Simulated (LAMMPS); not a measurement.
Symmetric tilt boundaries about [1-10] in SiC (zinc blende) at 0 K, each the lowest of many starting structures.

Model: classical force field (static), pair style meam, file SiC.meam (LAMMPS).

```
rotation (°)     energy   Σ  excess volume  plane
------------  ---------  --  -------------  -----
38.9          3.30 J/m²   9         0.22 Å  (114)
70.5          3.16 J/m²   3         0.38 Å  (112)
130           2.33 J/m²  11         0.17 Å  (332)
```

Caution: in zinc blende a boundary also has a polarity, which the axes of the two grains fix.

Caution (rows 38.9 and 130): the lowest energy was reached by under three starts, so a lower structure may have been missed.
